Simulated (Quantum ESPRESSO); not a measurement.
Quantum ESPRESSO 7.5, DFT, PBE, plane waves, SSSP 1.1.2 efficiency PBE: Cu(100) slab of 5 layers, 1x1, atoms displaced (Cu5), unrelaxed, 5 atoms. Basis and mesh were picked for this test and aren't claimed converged.

| Quantity | Result |
|---|---|
| cell | 2.56, 2.56, 19.23 Å; 90, 90, 90° |
| distance to the nearest atom | 2.47 to 2.56 Å |
| task | scf |
| k mesh | 5×5×1 |
| ecutwfc | 45 Ry |
| ecutrho | 360 Ry |
| occupations | smearing |
| smearing | mv |
| degauss | 0.02 Ry |
| conv_thr | 5e-09 Ry |
| tprnfor | true |
| tstress | false |
| k-point pools (-nk) | 8 |
| diagonalization | david (default) |
| k-points computed | 13 |
| bands | 58 |
| electrons | 95 |
| G-vectors of the density | 97963 |
| FFT grid | 30×30×225 |

Settings of this run: mixing_mode = plain, mixing_beta = 0.7, mixing_ndim = 2; 8 ranks.

```tsv
SCF iteration	band solver's avg # of iterations (first pass)	estimated scf accuracy (Ry)
1	7.7	52.42493042
2	7.6	594.40894260
3	6.3	151.11761789
4	8.8	781.83979484
5	9.6	1680.79753098
6	10.3	1416.09603753
7	6.2	292.45036474
8	17.2	8358.78115918
9	15.5	2640.51169115
10	19.4	4265.47973610
11	17.5	1768.48399233
12	38.8	15092.88539988
13	27.0	14634.40407498
14	22.1	6264.26835993
…	…	…
51	30.2	7293.92068936
52	38.6	16537.23847251
53	36.2	16729.59690802
54	30.2	7195.33798001
55	31.2	7298.75957793
56	38.4	16539.49587655
57	36.3	16730.06967478
58	30.3	7192.29247004
…	…	…
93	36.5	16729.54459021
94	30.1	7193.25229878
95	31.2	7298.84034781
96	36.1	16532.10930131
97	36.7	16728.45308857
98	30.0	7193.15645373
99	31.3	7294.95784237
100	36.7	16537.70651202
```

It was not converged after the 100 iterations allowed.

Task: What should be changed so that self-consistency is reached?

Result: This is not unique; one that fits is mixing_ndim = 8 (default) (28 SCF iterations), all else kept. The other changes of this size gave: mixing_ndim = 16 (40); mixing_ndim = 4 (not converged). With more settings changed, the fewest of all runs of this system: mixing_mode = local-TF, mixing_ndim = 8 (default) (19). Counts are of single runs.
